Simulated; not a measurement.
Rh: response to strain

Consider Rh in the fcc (Cu type) structure (space group Fm-3m, No. 225; relaxed with 0.1 eV smearing).

```xyz
1
Lattice="0.0000 1.9160 1.9160 1.9160 0.0000 1.9160 1.9160 1.9160 0.0000" Properties=species:S:1:pos:R:3 pbc="T T T"
Rh     0.0000     0.0000     0.0000
```

Cartesian axes are those of the cell as printed.

Strains are applied to the cell and any free atomic positions relax; under biaxial strain the out-of-plane vector relaxes too.

Calculations: PBE, PAW, 420 eV (without spin-orbit coupling).

| biaxial strain, plane normal [001], relaxed out of plane (%) | out-of-plane strain (%) |
|---|---|
| 0 | 0.00 |
| 0.5 | ? |
| 1 | -0.88 |
| 1.5 | -1.32 |
| 2 | -1.75 |
| 2.5 | -2.19 |
| 3 | -2.63 |

Task: Fit ε⊥ = −νε + γε² (strains in %) to the rows shown and predict the withheld row.

Result: Least squares on the printed values gives ν = 0.88 (the biaxial Poisson response) and γ = 0.001 (largest residual 0.00 %); this predicts -0.44 %, and the run gives -0.44 %, in agreement.

Whether these cells are dynamically stable was not tested. The final runs are not spin-polarised. Rh lies near a magnetic instability that expansion can trigger; it was not tested.
